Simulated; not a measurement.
Step 2 of the relaxation of Be on the Al site + N vacancy in wurtzite AlN, charge 0: positions (Å) and forces (eV/Å). Computed with PBE, PAW (plane waves to 420 eV). 2×2×2 shifted k-points, no spin polarisation. The relaxation began from host sites, with small random moves.

```
95
Lattice="9.3908 0.0000 0.0000 0.0000 10.8435 0.0000 0.0000 0.0000 10.0363" Properties=species:S:1:pos:R:3:forces:R:3 pbc="T T T"
Be    -0.0045     1.8145     4.7487   -0.0575   -0.0594   -0.6581
Al    -0.0147     3.5952     2.4826    0.3018    0.0736    0.6513
Al     1.5357     0.8869     2.5095    0.3035    0.5878    0.1829
Al     1.5747     4.4829     5.0105   -0.6634    0.1231   -0.0775
N     -0.0040     1.8058     1.8851   -0.1265   -0.2121   -0.0640
N     -0.0184     3.5703     4.4527    0.6456   -0.7538   -0.3914
N      1.5232     0.9256     4.4250   -0.3771    0.4042    0.1628
N      1.5536     4.5112     1.8904    0.0665    0.0055    0.1462
Al    -0.0008     1.8109    10.0191    0.0595   -0.1891   -0.2535
Al    -0.0286     3.6096     7.4955    0.8215   -0.3189    0.3585
Al     1.5828     0.9315     7.5153   -0.5866   -0.4815   -0.0353
Al     1.5605     4.5106    10.0194    0.2411    0.2378    0.0535
N      0.0225     3.6157     9.4309   -0.5934   -0.1139   -0.2617
N      1.5959     0.9058     9.4171   -0.6139   -0.1120    0.1213
N      1.5737     4.5198     6.9302   -0.4024   -0.3758   -0.1124
Al     0.0025     7.2076     5.0011   -0.0428    0.1860   -0.0786
Al    -0.0023     9.0416     2.5111   -0.1084   -0.1525   -0.3567
Al     1.5618     6.3193     2.4991   -0.0428   -0.0858   -0.0057
Al     1.5587     9.9746     4.9900   -0.4194   -0.1510    0.0201
N     -0.0031     7.2260     1.9038    0.0234    0.1142   -0.0363
N     -0.0207     9.0239     4.3913    0.3259   -0.0287    0.5571
N      1.5686     6.3165     4.4132   -0.0564   -0.1406    0.0283
N      1.5599     9.9539     1.9161    0.0014   -0.3786   -0.3180
Al     0.0011     7.2255    10.0223   -0.0181    0.0377    0.1131
Al     0.0136     9.0414     7.5050   -0.2316   -0.0869    0.1515
Al     1.5623     6.3169     7.5077    0.0381    0.1558    0.1699
Al     1.5686     9.9353    10.0252   -0.0626    0.1001    0.0617
N     -0.0022     7.2197     6.9184   -0.0312    0.2019    0.0110
N     -0.0030     9.0384     9.4372    0.0620    0.0033   -0.2257
N      1.5605     6.3278     9.4273    0.0640   -0.0932   -0.0380
N      1.5727     9.9429     6.9133   -0.2890    0.3918    0.0240
Al     3.1320     1.7920     4.9862   -0.8318    0.5529    0.1149
Al     3.1232     3.6093     2.4975   -0.0313    0.0726    0.0161
Al     4.6947     0.9100     2.5079   -0.0021   -0.0650   -0.1163
Al     4.6996     4.5307     5.0091   -0.2549   -0.0887   -0.0743
N      3.1312     1.8004     1.9032   -0.1988   -0.0429    0.0855
N      3.1123     3.6337     4.4137    0.6244   -0.4689   -0.0951
N      4.6817     0.9161     4.4197    0.3692   -0.3132   -0.0026
N      4.6951     4.5152     1.8960   -0.0561   -0.0157   -0.0273
Al     3.1258     1.8055    10.0279    0.2568    0.1568    0.1573
Al     3.1084     3.5938     7.5208    0.4149    0.6543   -0.0196
Al     4.7031     0.9067     7.5199   -0.5027   -0.2033    0.0245
Al     4.6866     4.5195    10.0192    0.0633   -0.0446    0.0747
N      3.0977     1.8276     6.9269    0.6210   -0.3892   -0.3752
N      3.1295     3.6115     9.4252   -0.0049   -0.0344    0.0761
N      4.6924     0.9084     9.4307    0.0738   -0.0771   -0.0478
N      4.7004     4.5210     6.9185   -0.2196   -0.1002    0.2165
Al     3.1252     7.2328     5.0012   -0.0739   -0.0099    0.0567
Al     3.1252     9.0420     2.4914    0.0186   -0.0991    0.1824
Al     4.6873     6.3218     2.4956    0.1387   -0.0230    0.0350
Al     4.6844     9.9399     5.0078    0.1056    0.0174   -0.0628
N      3.1288     7.2256     1.9039   -0.0788    0.1296   -0.0294
N      3.1196     9.0427     4.4168    0.0323    0.0347   -0.1589
N      4.6857     6.3349     4.4095    0.1191    0.0504    0.0136
N      4.6939     9.9381     1.9089    0.0247    0.0714   -0.0476
Al     3.1268     7.2252    10.0282   -0.0357    0.0015   -0.0634
Al     3.1239     9.0378     7.5195    0.1735   -0.0733   -0.0874
Al     4.6898     6.3332     7.5128   -0.0186   -0.1278    0.0156
Al     4.7005     9.9391    10.0268   -0.1540    0.0689    0.0157
N      3.1221     7.2314     6.9200    0.0282    0.0247   -0.0107
N      3.1281     9.0346     9.4262    0.0625    0.0149    0.1595
N      4.6925     6.3262     9.4312    0.0359    0.0344   -0.0388
N      4.6922     9.9383     6.9182    0.0228    0.1071    0.1065
Al     6.2676     1.8051     5.0367    0.3202    0.3085   -0.9660
Al     6.2564     3.6071     2.5097    0.0083    0.0910   -0.2310
Al     7.8184     0.8972     2.5088    0.2521    0.3175    0.3408
Al     7.8603     4.4891     4.9866   -0.7199   -0.1053    0.2770
N      6.2693     1.7997     1.9044   -0.2062    0.0788   -0.0874
N      6.2311     3.6347     4.3896    0.4661   -0.3654    0.5390
N      7.8581     0.9319     4.4309    0.3047   -0.0301    0.3145
N      7.8337     4.5110     1.9053   -0.3049    0.0234   -0.1572
Al     6.2550     1.8081    10.0302    0.1086   -0.0805   -0.0302
Al     6.2433     3.6066     7.5440    0.1958    0.1342   -0.5862
Al     7.8275     0.8767     7.4857   -0.0505    0.7730    0.1744
Al     7.8176     4.5208    10.0254    0.2273   -0.1170    0.0098
N      6.2300     1.8060     6.9019    0.6221    0.0731    0.5893
N      6.2620     3.6093     9.4211   -0.0943    0.0441    0.3705
N      7.8175     0.9011     9.3940    0.1330    0.0762    0.2644
N      7.8426     4.4842     6.9361   -0.6968    0.3824   -0.3054
Al     6.2629     7.2241     4.9990   -0.0379   -0.0781    0.0418
Al     6.2601     9.0390     2.5001    0.0609   -0.0366   -0.0279
Al     7.8257     6.3174     2.4973    0.0599    0.0074    0.0831
Al     7.8135     9.9223     4.9905    0.5131    0.9124    0.0799
N      6.2662     7.2266     1.9124   -0.1201    0.0560   -0.1349
N      6.2703     9.0392     4.4180   -0.4474   -0.1190   -0.1211
N      7.8228     6.3058     4.4162    0.0729    0.0766   -0.0118
N      7.8237     9.9594     1.8985   -0.0278   -0.3701    0.0304
Al     6.2581     7.2313    10.0248   -0.0125   -0.0373    0.0958
Al     6.2701     9.0414     7.5111   -0.4297   -0.1657    0.1593
Al     7.8247     6.3252     7.5202   -0.0114   -0.1823   -0.1243
Al     7.8217     9.9378    10.0281    0.0406    0.1063   -0.0944
N      6.2587     7.2315     6.9208    0.1155   -0.0167   -0.0244
N      6.2557     9.0392     9.4309    0.0951   -0.0702   -0.0448
N      7.8230     6.3231     9.4297   -0.0367    0.0358    0.0060
N      7.8042     9.9518     6.9297    0.6464   -0.4269   -0.4224
```

The cell's energy here lies 0.46 eV above the relaxed end, reached after 6 steps.
